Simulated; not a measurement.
W_Zr in monoclinic ZrO2

Calculation: PBE, PAW (plane waves to 420 eV). The supercell holds 96 host sites (2×2×2 repeats of the unit cell), with a 2×2×2 shifted k-point sampling for the final energies. Site at the start: the Zr site. Energies of charged states are corrected for periodic images (point charge plus alignment at distant sites). Dielectric constants: PBE linear response of the host. Finite-size and sampling errors can reach tenths of an eV here.  Spin–orbit coupling is left out, which matters for these heavy elements. Each state is the lowest found from its start.

Formation energies E_f are given with the Fermi level at the valence-band maximum. Chemical conditions: Zr-rich (Δμ(Zr) = 0.00 eV, Δμ(W) = -0.22 eV, bounded by ZrW2 (Fd-3m); only phases computed here count, gases as isolated molecules at 0 K). Reference phases: W: bcc W, Zr: hcp Zr.

```json
[
 {"charge": "+2", "moment (μB)": "not spin-polarised", "point group": "C1", "largest move off a lattice site (Å)": "0.23", "image correction with alignment (eV)": "0.29", "E_f, Zr-rich (eV)": "1.20", "above the lowest spin state (eV)": "0.00"},
 {"charge": "+1", "moment (μB)": "1.0", "point group": "C1", "largest move off a lattice site (Å)": "0.15", "image correction with alignment (eV)": "0.08", "E_f, Zr-rich (eV)": "3.46", "above the lowest spin state (eV)": "0.00"},
 {"charge": "0", "moment (μB)": "2.0", "point group": "C1", "largest move off a lattice site (Å)": "0.09", "image correction with alignment (eV)": "0.00", "E_f, Zr-rich (eV)": "6.19", "above the lowest spin state (eV)": "0.00"},
 {"charge": "0†", "moment (μB)": "not spin-polarised", "point group": "–", "largest move off a lattice site (Å)": "0.12", "image correction with alignment (eV)": "0.00", "E_f, Zr-rich (eV)": "6.73", "above the lowest spin state (eV)": "0.54"},
 {"charge": "−1†", "moment (μB)": "1.0", "point group": "–", "largest move off a lattice site (Å)": "0.15", "image correction with alignment (eV)": "0.04", "E_f, Zr-rich (eV)": "–", "above the lowest spin state (eV)": "0.00"},
 {"charge": "−1†", "moment (μB)": "1.0", "point group": "–", "largest move off a lattice site (Å)": "0.15", "image correction with alignment (eV)": "0.04", "E_f, Zr-rich (eV)": "–", "above the lowest spin state (eV)": "0.00"}
]
```

† Not settled in this cell, so no level is given: charge −1: level within 0.1 eV of a band edge or past it.

Point groups are those of the whole cell at tolerances of 0.03 and 0.1 Å ("near" where only the looser one holds); none is given for unsettled states.

Starting moments that weren't kept: charge −1 began with 3 μB and ended with 1.0.

Transition levels above the valence-band maximum: ε(+2/+1) = 2.27 eV; ε(+1/0) = 2.72 eV. On the lower envelope of the bound states, inside the gap: (+2/+1) at 2.27 eV; (+1/0) at 2.72 eV.

Flagged in the runs: a host whose relaxation on this sampling wasn't shown to rest, a strain field that reaches the edge of the cell.

All states together cost roughly 13 core-hours.
